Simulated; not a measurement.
The reference is CsSnI₃ in the cubic perovskite structure (space group Pm-3m, No. 221).

```yaml
crystal:
  lattice:
    - [6.22445, 0.00000, 0.00000]
    - [0.00000, 6.22445, 0.00000]
    - [0.00000, 0.00000, 6.22445]
  atoms:
    - { symbol: Cs, position: [0.00000, 0.00000, 0.00000] }
    - { symbol: Sn, position: [0.50000, 0.50000, 0.50000] }
    - { symbol: I, position: [0.00000, 0.50000, 0.50000] }
    - { symbol: I, position: [0.50000, 0.50000, 0.00000] }
    - { symbol: I, position: [0.50000, 0.00000, 0.50000] }
```

Cartesian axes are those of the cell as printed.

Calculations: plane-wave PAW DFT at the r2SCAN level (unnamed code 500 eV), no spin-orbit coupling.

Base values:

Hole mass: 0.042 mₑ (at R)
Band gap: 0.46 eV

Perturbation: uniaxial stress, 0.5 GPa tension along x; all other stress components relax to zero.

Predict the new hole mass, band gap, energy relative to the base and strain response.

The hole mass changes from 0.042 mₑ (at R) to 0.047 mₑ (at A of the now tetragonal cell, the same point as the cubic R); the band gap shrinks by 0.02 eV to 0.44 eV; the energy goes up by 1.0 meV/atom; the strain response (xx, yy, zz) amounts to (+1.33, −0.15, −0.15) %.

Spin-orbit coupling, missing from the scalar runs, can matter with I. Masses are band curvatures over ±0.01 Å⁻¹ around the edge. Stability under load was not tested beyond the relaxation. Many cubic perovskites are stable only at high temperature; tilts and polar distortions were not tested.
